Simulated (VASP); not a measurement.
MoTe2: energy against strain

MoTe2 (2H layered, P6_3/mmc, 24.603 Å³/atom and stress up to 0.13 GPa in the relaxed cell, c along z) under an equal strain ε along x and y, with z held. PBEsol in VASP (plane waves, PAW), 480 eV, 12×12×4 Γ-centred mesh, Gaussian smearing 0.05 eV; ions are relaxed, or left where forces stay under 0.02 eV/Å, within the symmetry of each cell.

Here s stands for strain and y for E less E0.

| strain (%) | E less E0 (meV/atom) |
|---|---|
| -1.50 | 6.48 |
| -1.00 | 2.99 |
| -0.50 | 0.84 |
| 0.00 | 0.00 |
| 0.50 | 0.41 |
| 1.00 | 2.03 |
| 1.50 | 4.82 |
| 3.00 | ? |

Problem. Fit y against s with a parabola, and predict the withheld value at s = 3.00.

Solution. Least squares gives y = -0.002 - 0.5236·s + 2.5119·s². Residuals (row less fit): 0.045, -0.043, -0.048, 0.002, 0.046, 0.044, -0.044; standard error 0.055 (degrees of freedom: 4). Twice the quadratic coefficient over the volume, 2 × 2.5119 meV × 10⁴ × 0.1602 / 24.603 Å³, is the elastic constants 2(C11 + C12) = 327 ± 3 GPa (± standard error of the fit, which holds the terms cut off). At the withheld row, y = -0.002 - 0.5236 × 3.0 + 2.5119 × 3.0² = 21.034 meV/atom. The calculation gives 19.90 meV/atom, 1.134 meV/atom below the prediction (5.7 % of the range of y in the table). The row lies outside the fitted rows, so this is an extrapolation. From the scatter of the fitted rows alone, a prediction at this place has a standard error of 0.211 meV/atom, so the miss is 5.4 times that.

A polynomial of degree 3 through the 12 other runs of the series gives 19.83 there, so most of the miss is curvature that the fit leaves out. Spin-orbit coupling is left out, which can shift these values for the heavy elements here. For MoTe2: without a dispersion term in the relaxation, distances and binding between the weakly bound layers, chains or molecules are unreliable, and so is what depends on them. Rows are the converged runs of the series near zero and its far end, less any whose ions stayed unrelaxed beside relaxed ones; series whose fitted rows scatter by over a few per cent of the range, as at a crossing or softening among them, aren't shown in this form. Most that stay on the fit to the last digits aren't either.
